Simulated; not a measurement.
A computed series for TiAl: response to strain

Take TiAl (space group P4/mmm, No. 123; relaxed with 0.1 eV smearing) as the base.

```
TiAl
1.0
    2.82388     0.00000     0.00000
    0.00000     2.82388     0.00000
    0.00000     0.00000     4.07463
Al Ti
1 1
Direct
  0.50000   0.50000   0.50000
  0.00000   0.00000   0.00000
```

Cartesian axes are those of the cell as printed.

Strains are applied to the cell and any free atomic positions relax; under biaxial strain the out-of-plane vector relaxes too.

Levels (PAW, earlier PAW set): PBE (420 eV, no spin-orbit coupling); r2SCAN (500 eV, no SOC).

The base cell above is that of PBE; each level relaxes its own structures.

Notes on the quantities. pressure: mean of the normal stresses, compression positive.

| case | pressure, PBE | pressure, r2SCAN |
|---|---|---|
| biaxial strain +3.36 %, plane normal [001], relaxed out of plane | -3.0 GPa | -3.4 GPa |
| isotropic strain −1.89 % | 7.2 GPa | 7.7 GPa |
| isotropic strain −0.36 % | 1.2 GPa | 1.3 GPa |
| uniaxial strain ε_yy = +0.75 % | -0.8 GPa | -0.9 GPa |
| tensor shear ε_yz = +2.52 % | 0.4 GPa | 0.4 GPa |

The two levels differ by at most about 0.5 GPa. They put the cases in the same order.

No phonon test of stability was made. All final runs are without spin polarisation.
